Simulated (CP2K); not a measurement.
Input and output of a self-consistent single point for SnTe (Fm-3m, 2 atoms in the cell) (CP2K).

Computed with PBE, GPW, DZVP-MOLOPT-SR-GTH basis, GTH-PBE potentials (GTH_POTENTIALS) (CP2K).

The change in words: lattice scaled by 1.015; CUTOFF: 400 Ry → 240 Ry. Reference geometry:
```xyz
2
Lattice="4.5505 0.0000 0.0000 2.2752 3.9408 0.0000 2.2752 1.3136 3.7154" Properties=species:S:1:pos:R:3 pbc="T T T"
Sn     0.0000     0.0000     0.0000
Te     4.5505     2.6272     1.8577
```

Reference input (self-consistent single point, DFT PBE, GPW, DZVP-MOLOPT-SR-GTH basis, GTH-PBE potentials (GTH_POTENTIALS)): CUTOFF = 400 Ry; REL_CUTOFF = 50 Ry; SMEAR/METHOD = FERMI_DIRAC; ELECTRONIC_TEMPERATURE = 580.23 K; KPOINTS/SCHEME = MONKHORST-PACK 6 6 6; GAMMA_CENTERED = T; XC_FUNCTIONAL = PBE; Sn/BASIS_SET = DZVP-MOLOPT-SR-GTH; Sn/POTENTIAL = GTH-PBE-q4; Te/BASIS_SET = DZVP-MOLOPT-SR-GTH; Te/POTENTIAL = GTH-PBE-q6; METHOD = GPW. This run's input differs from it in these lines:

```diff
@@ -16,3 +16,3 @@
     &MGRID
-      CUTOFF 400
+      CUTOFF 240
       REL_CUTOFF 50
@@ -63,5 +63,5 @@
     &CELL
-      A 4.55047700 0.00000000 0.00000000
-      B 2.27523800 3.94082900 0.00000000
-      C 2.27523800 1.31361000 3.71544900
+      A 4.61873400 0.00000000 0.00000000
+      B 2.30936700 3.99994100 0.00000000
+      C 2.30936700 1.33331400 3.77118000
       PERIODIC XYZ
```

The program printed (abridged):

```
 SCF WAVEFUNCTION OPTIMIZATION

  Step     Update method      Time    Convergence         Total energy    Change
     1 NoMix/Diag. 0.20E+00      -     0.26274197       -11.6753245177 -1.17E+01
     2 Broy./Diag. 0.20E+00      -     0.03912957       -11.6360942374  3.92E-02
     3 Broy./Diag. 0.20E+00      -     0.07423540       -11.6685592920 -3.25E-02
     4 Broy./Diag. 0.20E+00      -     0.00914892       -11.6986815277 -3.01E-02
     5 Broy./Diag. 0.20E+00      -     0.00407407       -11.6719034739  2.68E-02
     6 Broy./Diag. 0.20E+00      -     0.00021375       -11.6745430073 -2.64E-03
     7 Broy./Diag. 0.20E+00      -     0.00013039       -11.6734688412  1.07E-03
     8 Broy./Diag. 0.20E+00      -     0.00001494       -11.6734319042  3.69E-05
     9 Broy./Diag. 0.20E+00      -     0.00000528       -11.6734758769 -4.40E-05
    10 Broy./Diag. 0.20E+00      -     0.00000093       -11.6734784686 -2.59E-06
  *** SCF run converged in    10 steps ***

  Overlap energy of the core charge distribution:               0.00000000000332
  Self energy of the core charge distribution:                -25.12194509279122
  Core Hamiltonian energy:                                      5.09097625578345
  Hartree energy:                                              11.15019113038491
  Exchange-correlation energy:                                 -2.79265455305692
  Electronic entropic energy:                                  -0.00004620862911
  Fermi energy:                                                 0.14463770516226

  Total energy:                                               -11.67347846863381
  Total energy (extrapolated to T->0):                        -11.67345536431925

   [... lines left out ...]

 STRESS| Analytical stress tensor [bar]
 STRESS|                        x                   y                   z
 STRESS|      x       -1.47220585250E+04   3.07574186290E-01   2.17487435997E-01
 STRESS|      y        3.07574186290E-01  -1.47224421017E+04   9.38222986186E-02
 STRESS|      z        2.17487435997E-01   9.38222986186E-02  -1.47224759540E+04
 STRESS| 1/3 Trace                                            -1.47223255269E+04
```

The run converged in 10 iterations. Against the reference run the free energy goes up by 6.4 meV/atom and the pressure goes from 0.18 to -1.47 GPa.

The starting cell comes from a database of computed structures (which also holds hypothetical and non-ambient phases and stackings), without a prior relaxation at this level. Its lattice was rescaled by a random factor within 2.5 % of one. For this run, on top of that: lattice scaled by 1.015. Values carry the incompleteness of an atom-centred basis.
